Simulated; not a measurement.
**Worked energetics: Si(100)-2x1:H with two OH**

Periodic model of Si(100)-2x1:H with two OH, 5 layers (cell 7.7 x 15.3 Å; k mesh 2x1x1). Level of theory: PBE-D3(BJ) (plane waves to 420 eV, PAW). The slab states were run without spin polarisation. No spin-orbit coupling. Saddle heights at 0 K without zero-point terms (NEB or saddle search) between ends relaxed from single starting guesses; cell and mesh not converged. The saddle order is not shown.

Elementary step: the surface fragment of HfCl4 exchanges a second ligand with a neighbouring O-H group, starting from the surface left by an earlier step (HfCl4 exchanges a ligand with a surface O-H group and HCl forms), after HCl has left.

Total energies of the cell in eV (only differences have meaning):

```json
[
 {"state": "start", "energy (eV)": "-45907.711"},
 {"state": "top of the barrier", "energy (eV)": "-45906.952"},
 {"state": "end", "energy (eV)": "-45907.401"}
]
```

Problem. Work out the barrier, the reaction energy, the back barrier, the rate at 773 K and the temperature at which it reaches one per second, for an assumed prefactor of 1e13 per second.

Solution. Barrier = -45906.952 - (-45907.711) = 0.76 eV. Reaction energy = -45907.401 - (-45907.711) = +0.31 eV. Back barrier = -45906.952 - (-45907.401) = 0.45 eV.
With an assumed prefactor of 1e13 per second, the rate at 773 K (kT = 0.0666 eV) is 1e13 x exp(-0.76 / 0.0666) = about 10^8.0 per second, and it reaches one per second at T = 0.76 / (8.617e-5 x ln 1e13) = about 290 K. A hydrogen atom moves in this step, so zero-point energy and tunnelling, left out here, usually make it faster, above all at low temperature.
